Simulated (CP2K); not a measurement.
Band structure of CsI (P1, 2 atoms in the cell).

```
CsI
1.0
    4.66521     0.00000     0.00000
    0.00000     4.66521     0.00000
    0.00000     0.00000     4.66521
Cs I
1 1
Direct
  0.99723   0.00291   0.00239
  0.50277   0.49710   0.49761
```

Method of the run: PBE, GPW, DZVP-MOLOPT-SR-GTH basis, GTH-PBE potentials (GTH_POTENTIALS) run with CP2K.

Settings: CUTOFF = 500 Ry; REL_CUTOFF = 40 Ry; KPOINTS/SCHEME = MONKHORST-PACK 5 5 5; XC_FUNCTIONAL = PBE; Cs/BASIS_SET = DZVP-MOLOPT-SR-GTH; Cs/POTENTIAL = GTH-PBE-q9; I/BASIS_SET = DZVP-MOLOPT-SR-GTH; I/POTENTIAL = GTH-PBE-q7; METHOD = GPW; EPS_DEFAULT = 1e-10; EXTRAPOLATION = USE_GUESS; NGRIDS = 5; SCF_GUESS = ATOMIC; EPS_SCF = 1e-07.

The starting cell comes from a database of computed structures (which also holds hypothetical and non-ambient phases and stackings), without a prior relaxation at this level. Its atoms were displaced at random from the sites of space group no. 221. Spin-orbit coupling is off. Values carry the incompleteness of an atom-centred basis.

Q: Predict the gap along the standard path and the places of the band edges.

A: The gap along the path is 3.65 eV, from M to Γ; the smallest direct gap on it is 3.76 eV.

Levels in eV from the top of the valence band on the SCF mesh, bands 5 to 9:
```
point      5      6      7      8     9
-----  -----  -----  -----  -----  ----
Γ      -7.30  -0.06  -0.06  -0.06  3.70
X      -7.25  -1.39  -0.18  -0.18  6.37
M      -7.22  -0.79  -0.79   0.04  4.39
R      -7.51  -1.14  -1.14  -1.14  7.00
```

Higher empty bands are left out: an atom-centred basis made for the valence describes them poorly.
